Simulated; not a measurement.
Starting structure for a Al slab with (111) faces (8 atoms a cell, 8 planes), at the in-plane lattice given.

```yaml
crystal:
  lattice:
    - [2.85671, 0.00000, 0.00000]
    - [1.42836, 2.47398, 0.00000]
    - [0.00000, 0.00000, 38.00000]
  atoms:
    - { symbol: Al, position: [0.66667, 0.66667, 0.21053] }
    - { symbol: Al, position: [0.00000, 0.00000, 0.27191] }
    - { symbol: Al, position: [0.33333, 0.33333, 0.33329] }
    - { symbol: Al, position: [0.66667, 0.66667, 0.39467] }
    - { symbol: Al, position: [0.00000, 0.00000, 0.45605] }
    - { symbol: Al, position: [0.33333, 0.33333, 0.51743] }
    - { symbol: Al, position: [0.66667, 0.66667, 0.57882] }
    - { symbol: Al, position: [0.00000, 0.00000, 0.64020] }
```

Computed with PBE with D3(BJ) dispersion (plane waves to 420 eV, PAW).

Slab: 8 atoms; k 12x12x1, smearing 0.1 eV, dipole-corrected; all atoms relaxed; symmetry of the start imposed; no spin, no spin-orbit, no U.

Problem. Which atoms move most when this structure relaxes, how far, and what energy is gained?

Solution. the energy falls by 0.022 eV. Moves over a fifth of the largest (Å, atoms counted from 1):

| atom | Δx | Δy | Δz |
|---|---|---|---|
| Al1 | 0.00 | 0.00 | 0.17 |
| Al8 | 0.00 | 0.00 | -0.17 |
| Al2 | 0.00 | 0.00 | 0.14 |
| Al7 | 0.00 | 0.00 | -0.14 |
| Al3 | 0.00 | 0.00 | 0.08 |
| Al6 | 0.00 | 0.00 | -0.08 |

The in-plane lattice is held fixed, and all plane spacings shrink, those inside the slab too. The outer atoms' moves add up this contraction of the whole slab, so they aren't the relaxation of the surface alone.

Path of the relaxation:

| step | E − E_final (eV) | largest force component (eV/Å) |
|---|---|---|
| 1 | 0.022 | 0.126 |
| 2 | 0.000 | 0.037 |
| 3 | 0.000 | 0.015 |
